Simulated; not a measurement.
**How far PBE and PBEsol part for InAgTe2, uniaxial strain ε_yy = −0.70 %**

Consider InAgTe2 in the chalcopyrite structure (space group I-42d, No. 122; a = 6.569 Å, c = 13.003 Å). Axes: x, y, z lie along a, b, c of the conventional cell.

(Cell as relaxed with PBE.)

Levels (PAW): PBE (420 eV, spin-orbit coupling left out); PBEsol (420 eV, no SOC).

Each level relaxes its own structure.

| base | PBE | PBEsol |
|---|---|---|
| volume per atom | 35.07 Å³ | 33.00 Å³ |
| lattice parameter a | 656.9 pm | 643.1 pm |

The change: uniaxial strain ε_yy = −0.70 %, all other strain components held at zero; the atoms relax in the strained cell.

| quantity | PBE | PBEsol |
|---|---|---|
| pressure (mean of the normal stresses, compression positive) | 0.25 GPa | ? |
| shortest interatomic distance | 280.6 pm | ? |
| energy relative to the base (free energy F) | +0.2 meV/atom | ? |

### Question
What does PBEsol give?

### Answer

- pressure (mean of the normal stresses, compression positive), PBEsol: 0.32 GPa
- shortest interatomic distance, PBEsol: 273.8 pm
- energy relative to the base (free energy F), PBEsol: +0.3 meV/atom

PBE's pressure lies 0.07 GPa below PBEsol's; PBE's shortest interatomic distance lies 6.72 pm above PBEsol's (2.5 %). Neither level is exact; PBEsol is the comparison here, not a measurement.

Whether these cells are dynamically stable was not tested.
